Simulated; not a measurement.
Consider MoS2 in the 3R-MoS2 type structure (space group R3m, No. 160; a = 3.1531 Å, c = 17.9913 Å (hexagonal axes)).

Levels (PAW): PBE-D3(BJ) (420 eV, spin-orbit coupling left out); r2SCAN (500 eV, without spin-orbit coupling).

Its gap is 0.77 eV with PBE-D3(BJ) and 0.87 eV with r2SCAN.

Modification: the layers are restacked (two layers a cell, second turned by 180° and shifted by (a₁+a₂)/3, start P6_3/mmc; shifts [u, v] are in units of the layer's in-plane vectors (at 120° in hexagonal layers), while a₁, a₂ are such vectors taken at 60°) and relaxed. This puts the S atoms of neighbouring layers directly above one another, an unfavourable stacking held by symmetry. It is not the stable 2H stacking, though it shares its space group.

With PBE-D3(BJ) the gap becomes 1.19 eV.

**Question.** If the r2SCAN correction stayed the same, what would the r2SCAN gap be, and what does the r2SCAN run give?

**Answer.** A rigid correction of +0.10 eV gives 1.29 eV. The r2SCAN run gives 1.29 eV, so the two effects add to within 0.03 eV.

Higher levels are single points at the geometry relaxed with the first level. Relaxations keep the symmetry of their start, so a distortion to a lower symmetry or another phase is not found.
